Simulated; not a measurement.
TiCo3 in the Cu3Au type structure (space group Pm-3m, No. 221; weakly magnetic (sensitive to the mesh))

```
CELL_PARAMETERS angstrom
      3.52807     0.00000     0.00000
      0.00000     3.52807     0.00000
      0.00000     0.00000     3.52807
ATOMIC_POSITIONS crystal
  Ti 0.00000 0.00000 0.00000
  Co 0.50000 0.50000 0.00000
  Co 0.00000 0.50000 0.50000
  Co 0.50000 0.00000 0.50000
```

Method: DFT with PBEsol, PAW potentials and a 420 eV plane-wave cutoff, without spin-orbit coupling. Settings: 13×13×13 k-points, 0.05 eV Fermi–Dirac smearing.

| Quantity | Value |
|---|---|
| Volume per atom | 10.98 Å³ |
| Density | 8.50 g/cm³ |
| Band gap | zero |
| Magnetic state | weakly magnetic (sensitive to the mesh) |
| Total energy | -4438.508 eV/atom (σ→0; compares only within this code and set-up) |

Other magnetic orders, which the real material may have, were not ruled out. Whether these cells are dynamically stable was not tested. Seeded moments were not kept for the base.
